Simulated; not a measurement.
PbI2 (P-3m1), r2SCAN+D4 with spin-orbit coupling, rigid bands. Band gap 1.80 eV, N_c = 1.07e19 cm⁻³ and N_v = 2.66e19 cm⁻³ at 300 K, conductivity masses along x (a = (4.59, 0.00, 0.00) Å; b = (-2.30, 3.98, 0.00) Å; c = (0.00, 0.00, 7.13) Å) of 0.286 mₑ (electrons) and 1.03 mₑ (holes). Take k_BT = 0.02585 eV.

**Question.** A film of it is 3 nm thick, with its normal along the direction named. Estimate the confinement energies in an infinite well.

**Answer.** ħ²π²/(2m t²) = 0.376 eV·nm²/(m/mₑ × t²) gives 146 meV for electrons and 40.6 meV for holes, so the gap would widen to about 1.99 eV. Finite barriers and nonparabolic bands lower this, and with several valleys or bands the heaviest mass along the normal sets the lowest level, not this average.

**Question.** What thermal injection velocity √(2k_BT/πm) limits a ballistic channel along the direction named?

**Answer.** 1.01e7 cm/s for electrons and 5.30e6 cm/s for holes, a ratio of √(m_h/m_e) = 1.90, for dilute carriers.

**Question.** Find the intrinsic carrier density and the intrinsic Fermi level.

**Answer.** n_i = √(N_c N_v) exp(−E_g/2k_BT) = 1.69e19 × exp(−34.81) = 1.3e4 cm⁻³. The level lies (k_BT/2) ln(N_v/N_c) = 12 meV from mid-gap (positive towards the conduction band). Each 0.1 eV added to the gap lowers n_i by a factor of 6.9.

Rigid bands with the computed gap; masses take one relaxation time for all states. Geometry: cell and atoms relaxed with r2SCAN+D4.
